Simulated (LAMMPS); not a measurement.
MD of SiC (zinc blende) at zero pressure, 1000 atoms, as a crystal; each row is its own run.

All values are model results, not measurements: classical MD, pair style tersoff, file SiCGe.tersoff (SiCGe.tersoff-Si(D)-C), run in LAMMPS.

| T (K) | volume (Å³/atom) |
|---|---|
| 200 | 10.168 |
| 300 | 10.226 |
| 1740 | 10.870 |
| 2180 | 11.026 |
| 2610 | 11.169 |
| 3040 | 11.301 |
| 3480 | 11.431 |

Problem. Fit a straight line, y = a + b x, to these rows (x is the first column, y the second) and predict the run at x = 1300.

Solution. Least squares gives a = 10.127 and b = 0.0003914. At x = 1300 the fit predicts 10.636 Å³/atom. The run itself gave 10.6948 ± 0.0008 Å³/atom, so the fit is 0.55 % low.

Caution (rows 200; 300): nuclei are classical, which matters for such light atoms.

Caution (rows 1300; 1740; 2180; 2610; 3040; 3480): a run this short can hold a crystal over, or a liquid under, the potential's own melting point, which these runs don't give.
